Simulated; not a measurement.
Unnamed-code run on MgAl2S4 (R-3m, 7 atoms in the cell): self-consistent single point.

Level of theory: LDA (PW92), PAW files made with PBE (plane waves; the unnamed code).

```
Mg(AlS2)2
1.0
    1.84257     1.06381    12.85615
   -1.84257     1.06381    12.85615
    0.00000    -2.12762    12.85615
Mg Al S
1 2 4
Direct
  0.00000   0.00000   0.00000
  0.24200   0.24200   0.24200
  0.75800   0.75800   0.75800
  0.11622   0.11622   0.11622
  0.88378   0.88378   0.88378
  0.29781   0.29781   0.29781
  0.70219   0.70219   0.70219
```

Reference input (self-consistent single point, DFT, PBEsol, plane waves, PAW files made with PBE): kpoints.mp_grid.grid = 6 6 6; hamiltonian.xc = pbesol; hamiltonian.pseudopotentials = {kind: paw} (an earlier, softer set of the program's PAW files); scf.occupations.method = fixed. This run's input differs from it in these lines:

Unnamed-code input:
```diff
@@ -17,3 +17,3 @@
 hamiltonian:
-  xc: pbesol
+  xc: lda
   pseudopotentials: { paw: { folder: ./paw }, kind: paw }
```

Log, with long lists cut:

```
SCF iter   1: F=—  HF=-6415.996095 eV  |F-HF|=—  |Δ(HF+E_count)|=         —  Δρ=4.03e-2  dr2=8.63e0  ethr=3.10e-3  ⟨swp⟩=5.8  Hψ=4088  notcnv=0  defer=133
all-band conjugate gradients solve this SCF's bands
preconditioner: auto → Resta (q_TF=auto, 2.186 Å⁻¹)
SCF iter   2: F=—  HF=-6414.131129 eV  |F-HF|=—  |Δ(HF+E_count)|=    1.86e0  Δρ=2.05e-2  dr2=1.13e0  ethr=3.10e-3  ⟨swp⟩=4.4  Hψ=2035  notcnv=0  defer=149
   [... lines left out ...]
SCF iter   5: F=—  HF=-6413.794443 eV  |F-HF|=—  |Δ(HF+E_count)|=   7.03e-4  Δρ=4.50e-4  dr2=3.33e-4  ethr=1.30e-5  ⟨swp⟩=2.4  Hψ=1261  notcnv=0  defer=160
SCF iter   6: F=—  HF=-6413.794529 eV  |F-HF|=—  |Δ(HF+E_count)|=   8.55e-5  Δρ=9.10e-5  dr2=1.52e-5  ethr=8.32e-7  ⟨swp⟩=2.7  Hψ=1266  notcnv=0  defer=160
SCF iter   7: F=—  HF=-6413.794539 eV  |F-HF|=—  |Δ(HF+E_count)|=   9.99e-6  Δρ=1.73e-5  dr2=5.95e-7  ethr=3.79e-8  ⟨swp⟩=2.6  Hψ=1327  notcnv=0  defer=159
SCF iter   8: F=-6413.794539 eV  HF=-6413.794539 eV  |F-HF|=3.96e-9  |Δ(HF+E_count)|=   4.72e-7  Δρ=5.30e-6  dr2=7.08e-8  ethr=2.50e-10  ⟨swp⟩=16.0  Hψ=6385  notcnv=0
SCF 1 converged in 8 iterations: F = -6413.794539 eV  dr2 = 7.08e-8
Free energy (F): -6413.794539 eV
Internal energy: -6413.794539 eV  (E = F + TS)
E sigma→0 (E₀):  -6413.794539 eV
Fermi energy:    4.331478 eV
--- Forces (eV/Å), atoms counted from 1 ---
  atom   1  Mg    -0.00000000     0.00000000    -0.00000000
  atom   2  Al     0.00000000    -0.00000000    -0.06258573
  atom   3  Al    -0.00000000     0.00000000     0.06258573
  atom   4  S      0.00000000    -0.00000000    -0.05119368
  atom   5  S     -0.00000000     0.00000000     0.05119368
  atom   6  S      0.00000000     0.00000000     0.15869655
  atom   7  S     -0.00000000    -0.00000000    -0.15869655
--- Stress (GPa, compression-positive) ---
       -1.954230       0.000000      -0.000000
        0.000000      -1.954230       0.000000
       -0.000000       0.000000      -1.362967
  P = ⅓ Tr σ = -1.7571 GPa (-17.571 kbar)
  The stress holds the Pulay correction. Without it, at fixed plane waves, as pw.x and ABINIT print it: P = -1.7823 GPa
```

The run converged in 8 iterations. Against the reference run the pressure goes from 0.09 to -1.76 GPa, the largest force stays at 0.159 eV/Å and the gap on the mesh goes from 1.978 to 1.932 eV.

The starting cell comes from a database of computed structures (which also holds hypothetical and non-ambient phases and stackings), without a prior relaxation at this level. Its lattice was rescaled by a random factor within 2.5 % of one. The unnamed code's pressure includes its estimate of the finite-basis (Pulay) stress.
